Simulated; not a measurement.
# NH3 on the (100) surface of silicon (2x1 dimers with OH on every atom; a constructed slab, bottom: dihydride, held), one in a cell of 60 Å², started at the site 'top H #2'

Computed with PBE (plane waves to 420 eV, PAW).

Model: 52-atom slab, 12.6 Å thick at the start with caps and adatoms under the adsorbate (thin: gaps and levels are the slab's own), 3x3x1 mesh, Fermi-Dirac 0.01 eV, dipole correction, 24 atoms held, the rest relaxed; start symmetry kept, larger cells not searched; no spin, no spin-orbit, no U, no dispersion correction. At the end no host atom lies within bonding distance. In PBE it is, or lies within 0.03 eV of, the lowest of the starts that converged.

| Property | Value |
|---|---|
| adsorption energy against NH3(g) | -0.59 eV |
| change of the step from the bottom to the top vacuum level, against the clean slab | -0.79 eV |
| energy released by relaxation | 3.87 eV |
| height of the binding atom over the mean of the host atoms within 0.3 Å of the top one | 0.928 Å |
| nearest host atoms of the binding atom | H at 1.65 Å, O at 2.67 Å, O at 2.96 Å |
| largest move of a host atom | 0.44 Å |
| caution | the clean host was not checked against rearrangement in a larger or rattled cell |
| note | in the relaxation the adsorbate left its starting site by 1.1 Å |
| cost | roughly 22 core-minutes |

A negative adsorption energy means that the adsorbate is more stable on the surface than in its reference.
